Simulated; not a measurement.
The parent structure is PbI2 in the CdI2 type structure (space group P-3m1, No. 164).

Space group P-3m1 (No. 164); a = b = 4.5590 Å, c = 6.9727 Å, α = β = 90.00°, γ = 120.00°

```tsv
atom	site	symmetry	x	y	z
Pb	1a	-3m.	0.0000	0.0000	0.0000
I	2d	3m.	0.3333	0.6667	0.2709
```

Level of theory: PBE-D3(BJ) (PAW; 420 eV plane waves; no spin-orbit coupling).

For the base:

- Volume per atom = 41.84 Å³

Now apply this change: the layers are restacked (two layers a cell, second turned by 180° and shifted by a/√3 one way, start P6_3mc; a/√3 is a third of the long diagonal of a hexagonal layer's cell, and shifts in brackets are in units of the in-plane vectors) and relaxed.

Starting cell:

```xyz
6
Lattice="-2.2795 -3.9482 0.0000 -2.2795 3.9482 0.0000 0.0000 0.0000 -13.9453" Properties=species:S:1:pos:R:3 pbc="T T T"
I     -2.2795    -1.3161     0.0000
Pb     0.0000     0.0000   -12.0561
I     -2.2795     1.3161   -10.1670
I     -2.2795    -1.3161    -6.9727
Pb    -2.2795     1.3161    -5.0835
I      0.0000     0.0000    -3.1943
```

### Question
Predict the new volume per atom and gap character.

### Answer
The volume per atom grows by 0.12 Å³ to 41.96 Å³; the gap character (in this cell's own zone, which can be folded) is direct at Γ.

With I and Pb present, leaving out spin-orbit coupling can change the band edges. Whether these cells are dynamically stable was not tested. Labels are those of the standard path for the cell's own space group.
